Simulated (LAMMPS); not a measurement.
Symmetric tilt boundaries about [001] in Al (fcc) at 0 K, each the lowest of many starting structures.

Computed with classical force field (static), pair style eam/alloy, file AlCu.eam.alloy (LAMMPS).

```tsv
rotation (°)	energy	Σ	excess volume	plane
8.17	0.281 J/m²	197	0.12 Å	(14 1 0)
8.8	0.293 J/m²	85	0.14 Å	(13 1 0)
14.3	0.360 J/m²	65	0.20 Å	(810)
15.2	0.372 J/m²	229	0.21 Å	(15 2 0)
16.3	0.387 J/m²	25	0.22 Å	(710)
17.5	0.397 J/m²	173	0.25 Å	(13 2 0)
18.9	0.407 J/m²	37	0.24 Å	(610)
20.6	0.421 J/m²	125	0.26 Å	(11 2 0)
22.6	0.415 J/m²	13	0.26 Å	(510)
24.2	0.439 J/m²	205	0.29 Å	(14 3 0)
25.1	0.442 J/m²	85	0.30 Å	(920)
26	0.446 J/m²	89	0.30 Å	(13 3 0)
28.1	0.444 J/m²	17	0.32 Å	(410)
30.5	0.455 J/m²	65	0.33 Å	(11 3 0)
31.9	0.455 J/m²	53	0.34 Å	(720)
36.9	0.436 J/m²	5	0.37 Å	(310)
40	0.464 J/m²	137	0.36 Å	(11 4 0)
41.1	0.468 J/m²	73	0.36 Å	(830)
42.1	0.472 J/m²	97	0.37 Å	(13 5 0)
43.6	0.473 J/m²	29	0.37 Å	(520)
45.2	0.473 J/m²	169	0.38 Å	(12 5 0)
46.4	0.470 J/m²	29	0.37 Å	(730)
47.9	0.471 J/m²	97	0.37 Å	(940)
49.6	0.468 J/m²	205	0.37 Å	(13 6 0)
53.1	0.445 J/m²	5	0.21 Å	(210)
```

Caution (rows 8.8; 14.3; 15.2; 22.6): the lowest energy was reached by under three starts, so a lower structure may have been missed.
